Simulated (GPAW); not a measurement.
A self-consistent single point of PNO (I2_12_12_1, 6 atoms in the cell) with GPAW.

Level of theory: LDA (Perdew-Wang 92), GPAW PAW datasets LDA (gpaw-data 1.0.1) (plane waves; GPAW 25.7.0).

```yaml
crystal:
  lattice:
    - [-2.22378, 2.38856, 3.50218]
    - [2.22378, -2.38856, 3.50218]
    - [2.22378, 2.38856, -3.50218]
  atoms:
    - { symbol: P, position: [0.61083, 0.86083, 0.75000] }
    - { symbol: P, position: [0.88917, 0.63917, 0.25000] }
    - { symbol: N, position: [0.75000, 0.89204, 0.14204] }
    - { symbol: N, position: [0.25000, 0.60796, 0.35796] }
    - { symbol: O, position: [0.87288, 0.75000, 0.62288] }
    - { symbol: O, position: [0.62712, 0.25000, 0.87712] }
```

Reference input (self-consistent single point, DFT LDA (Perdew-Wang 92), plane waves, GPAW PAW datasets LDA (gpaw-data 1.0.1)): mode = pw; ecut = 950 eV; xc = LDA; kpts = 5 5 5; mesh shift (steps) = 0 0 0; occupations.name = fixed-uniform; nbands = -8; convergence.bands = -6; symmetry.symmorphic = false; symmetry.tolerance = 0.0005; maxiter = 100. This run's input differs from it in these lines:

```diff
@@ -18,3 +18,3 @@
             xc='LDA',
-            kpts=(5, 5, 5),
+            kpts=(7, 7, 7),
             occupations={'name': 'fixed-uniform'},
```

Output, abridged:

```
     iter     time        total  log10-change:
                         energy   eigst   dens
iter:   1 --:--:--   -55.672102   +0.64
iter:   2 --:--:--   -54.194427   -0.70  -0.69
iter:   3 --:--:--   -49.533628   -0.51  -0.74
iter:   4 --:--:--   -49.445647   -1.33  -1.17
iter:   5 --:--:--   -49.468517   -1.67  -1.28
iter:   6 --:--:--   -49.444786   -1.74  -1.68
iter:   7 --:--:--   -49.416792   -2.58  -1.82
iter:   8 --:--:--   -49.407781   -2.20  -1.98
iter:   9 --:--:--   -49.399470   -2.50  -2.15
iter:  10 --:--:--   -49.393389c  -3.33  -2.29
iter:  11 --:--:--   -49.393447c  -4.51  -3.20
iter:  12 --:--:--   -49.393390c  -5.72  -3.20
iter:  13 --:--:--   -49.393364c  -5.66  -3.30
iter:  14 --:--:--   -49.393367c  -5.73  -3.43
iter:  15 --:--:--   -49.393359c  -6.31  -3.52
iter:  16 --:--:--   -49.393387c  -5.70  -3.58
iter:  17 --:--:--   -49.393362c  -5.60  -3.52
iter:  18 --:--:--   -49.393362c  -7.48c -4.16c
Converged after 18 iterations.

Dipole moment: (0.702801, 0.123727, 14.141109) |e|*Ang

Energy contributions relative to reference atoms: (reference = -25542.776639)

Kinetic:        +50.492619
Potential:      -41.446261
External:        +0.000000
XC:             -58.900261
Entropy (-ST):   +0.000000
Local:           +0.460541
SIC:             +0.000000
--------------------------
Free energy:    -49.393362
Extrapolated:   -49.393362

Showing only first 2 kpts
 Kpt  Band  Eigenvalues  Occupancy
  0    14      2.03539    2.00000
  0    15      2.75924    2.00000
  0    16      8.27337    0.00000
  0    17      8.63512    0.00000

  1    14      1.79310    2.00000
  1    15      2.68344    2.00000
  1    16      8.87919    0.00000
  1    17      9.63393    0.00000

Fermi level: 5.72079

Gap: 5.105 eV
Transition (v -> c):
   [... lines left out ...]
Direct gap: 5.514 eV
   [... lines left out ...]
  0 P     0.00000    0.00000   -0.05509
  1 P     0.00000    0.00000    0.05509
  2 N     0.23500   -0.00000    0.00000
  3 N    -0.23500    0.00000    0.00000
  4 O     0.00000    0.32005    0.00000
  5 O     0.00000   -0.32005    0.00000

Stress tensor:
    -0.013704     0.000000     0.000000
     0.000000    -0.019399     0.000000
     0.000000     0.000000    -0.015217
Stress (GPa, Voigt): [-2.1957 -3.108  -2.438   0.      0.      0.    ]
```

The run converged in 18 iterations. GPAW prints stress with tension positive. Against the reference run the free energy stays essentially unchanged (within 1 meV/atom), the largest force stays at 0.320 eV/Å and the gap on the mesh goes from 5.127 to 5.105 eV.

At such cutoffs GPAW's stress carries a finite-basis (Pulay) error, which enters relaxed cells too; its log prints stress with tension positive.

The starting cell comes from a database of computed structures (which also holds hypothetical and non-ambient phases and stackings), without a prior relaxation at this level.

Cost on one core of a shared machine: roughly 4 min.
